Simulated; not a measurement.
## BaTiO3 under a change: uniaxial stress, 8 GPa compression along z

Base system: BaTiO$_{3}$ (space group P4mm, No. 99; a = 3.955 Å, c = 4.044 Å). Axes: x, y, z lie along a, b, c of the conventional cell.

It is then changed as follows: uniaxial stress, 8 GPa compression along z, with the cell and atoms relaxed against it under the base's fourfold symmetry.

Level of theory: plane-wave PAW DFT at the PBEsol level (unnamed code 420 eV), spin-orbit coupling left out. Γ-centred 8×8×8 mesh, Fermi–Dirac width 0.05 eV.

- Volume per atom: 12.36 Å³ (base 12.65 Å³)
- Space group: P4/mmm (No. 123) (base P4mm (No. 99))
- Shortest interatomic distance: 1.932 Å (base 1.840 Å)
- Energy relative to the base (free energy F): +11 meV/atom
- Band gap: 1.76 eV (base 1.85 eV)
- Gap character: indirect, A → Γ
- Smallest direct gap: 1.83 eV (base 2.22 eV)
- Strain response (xx, yy, zz): (+1.10, +1.10, −4.48) %
- Secant Young's modulus along z (includes the loss of the polarisation along z): 180 GPa
- Mean lateral Poisson ratio: 0.25

Final structure:

```
CELL_PARAMETERS angstrom
      3.99888     0.00000     0.00000
      0.00000     3.99888     0.00000
      0.00000     0.00000     3.86316
ATOMIC_POSITIONS crystal
  Ti 0.50000 0.50000 0.42120
  Ba 0.00000 0.00000 0.92121
  O  0.50000 0.50000 0.92121
  O  0.50000 0.00000 0.42119
  O  0.00000 0.50000 0.42119
```

Cost of the whole job for the changed cell (relaxation, final SCF and bands): around 2.7 core-minutes (rough).

The fourfold axis kept the atoms from moving off centre in the plane. Compression along z favours such a polarisation in BaTiO3, so this non-polar P4/mmm cell is probably a saddle point and not the stable state under this load. The final runs are not spin-polarised. Labels are those of the standard path for the cell's own space group.
